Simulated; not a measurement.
```yaml
crystal:
  lattice:
    - [4.38322, 0.00000, 0.00000]
    - [-2.19161, 3.79598, 0.00000]
    - [0.00000, 0.00000, 32.41841]
  atoms:
    - { symbol: Ga, position: [0.00000, 0.00000, 0.00014] }
    - { symbol: Sb, position: [0.00000, 0.00000, 0.08349] }
    - { symbol: Ga, position: [0.66667, 0.33333, 0.11137] }
    - { symbol: Sb, position: [0.66667, 0.33333, 0.19416] }
    - { symbol: Ga, position: [0.33333, 0.66667, 0.22206] }
    - { symbol: Sb, position: [0.33333, 0.66667, 0.30545] }
    - { symbol: Ga, position: [0.66667, 0.33333, 0.33347] }
    - { symbol: Sb, position: [0.66667, 0.33333, 0.41682] }
    - { symbol: Ga, position: [0.33333, 0.66667, 0.44470] }
    - { symbol: Sb, position: [0.33333, 0.66667, 0.52749] }
    - { symbol: Ga, position: [0.00000, 0.00000, 0.55540] }
    - { symbol: Sb, position: [0.00000, 0.00000, 0.63878] }
    - { symbol: Ga, position: [0.33333, 0.66667, 0.66681] }
    - { symbol: Sb, position: [0.33333, 0.66667, 0.75015] }
    - { symbol: Ga, position: [0.00000, 0.00000, 0.77804] }
    - { symbol: Sb, position: [0.00000, 0.00000, 0.86083] }
    - { symbol: Ga, position: [0.66667, 0.33333, 0.88873] }
    - { symbol: Sb, position: [0.66667, 0.33333, 0.97211] }
```

Level of theory: PBE (plane waves to 420 eV, PAW). Spin–orbit coupling is left out; with elements this heavy it can move edges by tenths of an eV. Its k-point mesh 12×12×2, Fermi–Dirac width 0.01 eV.

**Question.** Which polytype is this, and how does it compare with the cubic form?

**Answer.** GaSb 9R (hch), stacking ACBCBABAC, hexagonality 67 %, space group R3m (a stacking that need not occur in nature); +8.6 meV/atom against 3C, layer spacing over a = 0.8218 (ideal 0.8165), PBE gap 0.00 eV.
